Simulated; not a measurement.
**LiFeAs (space group P4/nmm, No. 129; weakly magnetic (sensitive to the mesh))**

```
LiFeAs
1.0
    3.72849     0.00000     0.00000
    0.00000     3.72849     0.00000
    0.00000     0.00000     6.05549
Li Fe As
2 2 2
Cartesian
  1.86425   0.00000   5.05329
  0.00000   1.86425   1.00220
  0.00000   0.00000   3.02775
  1.86425   1.86425   3.02775
  1.86425   0.00000   1.66772
  0.00000   1.86425   4.38777
```

Level of theory: PBEsol, PAW, 420 eV (no spin-orbit coupling). Γ-centred 13×13×8 mesh, Fermi–Dirac width 0.05 eV.

* **Volume per atom**: 14.03 Å³
* **Density**: 5.43 g/cm³
* **Band gap**: zero
* **Magnetic state**: weakly magnetic (sensitive to the mesh)
* **Total energy**: -3155.432 eV/atom (σ→0; compares only within this code and set-up)

The magnetic state is the one reached from the starting moments; the real material's order can differ, and small cells can't hold many antiferromagnetic ones. No phonon test of stability was made. Seeded moments were not kept for the base.
